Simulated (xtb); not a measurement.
xtb 6.7.1, GFN2-xTB: Mn(hfac)(nacnac)(tmeda), charge 0, multiplicity 6, 61 atoms. The geometry is a generated start, not checked to be a minimum at this level.

```
Property                                                                                                        Value
------------------------  -------------------------------------------------------------------------------------------
method                                                                                                       GFN2-xTB
--acc                                                                                                     1 (default)
--etemp (K)                                                                                             300 (default)
detailed input (--input)  none: ANC optimiser, Lindh (1995) Hessian, microcycle=20, maxdispl=1.0, hlow=0.01 (default)
basis functions                                                                                                   160
valence electrons                                                                                                 183
```

Charge 0 and multiplicity 6 are set for this test and not shown to be the ground state. GFN-xTB has no spin term: --uhf 5 sets the occupations alone.

The structure is relaxed from this start with --opt LEVEL for the levels crude, sloppy, loose, lax, normal, tight, vtight, extreme, once each. Up to the end of the extreme run atoms move by at most 2.0 Å along an axis.

Q: What is the loosest level that ends within 1 meV of the extreme run, and how many cycles does it take?

A: normal: 44 cycles against 68, ending 0.79 meV above.

```json
[
 {"level": "crude", "cycles": "1", "energy above the extreme run (meV)": "97", "gradient norm (eV/Å)": "0.10"},
 {"level": "sloppy", "cycles": "1", "energy above the extreme run (meV)": "97", "gradient norm (eV/Å)": "0.10"},
 {"level": "loose", "cycles": "1", "energy above the extreme run (meV)": "97", "gradient norm (eV/Å)": "0.10"},
 {"level": "lax", "cycles": "1", "energy above the extreme run (meV)": "97", "gradient norm (eV/Å)": "0.10"},
 {"level": "normal", "cycles": "44", "energy above the extreme run (meV)": "0.79", "gradient norm (eV/Å)": "0.023"},
 {"level": "tight", "cycles": "52", "energy above the extreme run (meV)": "0.11", "gradient norm (eV/Å)": "0.017"},
 {"level": "vtight", "cycles": "68", "energy above the extreme run (meV)": "under 0.01", "gradient norm (eV/Å)": "0.015"},
 {"level": "extreme", "cycles": "68", "energy above the extreme run (meV)": "—", "gradient norm (eV/Å)": "0.015"}
]
```
